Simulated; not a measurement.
**Effect of biaxial strain +0.83 %, plane normal [111], relaxed out of plane on CdTe**

Consider CdTe in the zinc blende structure (space group F-43m, No. 216; a = 6.6180 Å). Axes: x, y, z lie along the cube axes.

It is then changed as follows: biaxial strain +0.83 %, plane normal [111], relaxed out of plane (Cartesian); in-plane vectors clamped, the third vector and the atoms free.

All numbers come from DFT with PBE, PAW potentials and a 420 eV plane-wave cutoff, without spin-orbit coupling. Γ-centred 9×9×9 mesh, Fermi–Dirac width 0.05 eV.

- Volume per atom = 36.61 Å³ (base 36.23 Å³)
- Space group = R3m (No. 160) (base F-43m (No. 216))
- Energy relative to the base (free energy F) = +1.0 meV/atom
- Pressure (mean of the normal stresses, compression positive) = -0.35 GPa (base 0.00 GPa)
- Band gap = 0.52 eV (base 0.59 eV)
- Gap character = direct at Γ (base direct at Γ)
- Electron mass = 0.051 mₑ (at Γ) (base 0.053 mₑ (at Γ))
- Valence-band top at Γ (three highest levels, from the VBM) = 0.00, -0.06, -0.06 eV (base 0.00, 0.00, 0.00 eV)
- Valley order (the lowest conduction-band minima on the path, energy above the VBM, named in the base's zone) = Γ 0.52 eV; L along [111] 1.62 eV; L along [1-1-1] 1.74 eV (base Γ 0.59 eV; L along ⟨111⟩ 1.76 eV)
- Out-of-plane strain = -0.61 %
- Ratio −ε⊥/ε∥ = 0.74

Final structure (turned so that z lies along the plane normal):

```xyz
2
Lattice="4.7185 0.0000 0.0000 2.3592 4.0863 0.0000 2.3592 -1.3621 3.7976" Properties=species:S:1:pos:R:3 pbc="T T T"
Cd     0.0000     0.0000    -0.0100
Te     4.7185     0.0000     2.8582
```

With Te present, leaving out spin-orbit coupling can change the band edges. Masses are band curvatures over ±0.01 Å⁻¹ around the edge. Whether these cells are dynamically stable was not tested. Labels are those of the standard path for the cell's own space group.
